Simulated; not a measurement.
Structures of equal composition on the (113) surface of germanium: 1 pair of surface atoms bonded, Cl on a paired Ge at depth 0.0 Å, H on the other 3 dangling bonds; 1 pair of surface atoms bonded, Cl on a one-bond Ge at depth 0.4 Å, H on the other 3 dangling bonds. The slabs share one bottom face, and each structure is named by its start. These are constructed structures in small cells; real faces may alloy, dewet or reconstruct in larger ones, and not all known structures of the face are among them. Slabs of about 14 Å with all that they carry, Fermi-Dirac smearing of 0.025 eV. Bottom of the slabs: built like the top, H on every dangling bond, free. Relaxed from the named starts with such symmetry as they have, on meshes of like density; energies extrapolated to zero smearing; no spin-orbit coupling, no U. Spin-polarised runs, if any, are marked in brackets, and their order is one that fits the cell; the others ran without spin. Where a second, spin-polarised start was run, the lower counts.

Computed with PBE (plane waves to 420 eV, PAW).

Problem. Order them by energy per 1x1 cell (lowest first) at the level PBE.

Solution. 1 pair of surface atoms bonded, Cl on a one-bond Ge at depth 0.4 Å, H on the other 3 dangling bonds (0.000 eV, gap 0.73 eV on the mesh), 1 pair of surface atoms bonded, Cl on a paired Ge at depth 0.0 Å, H on the other 3 dangling bonds (0.013 eV, gap 0.77 eV on the mesh)
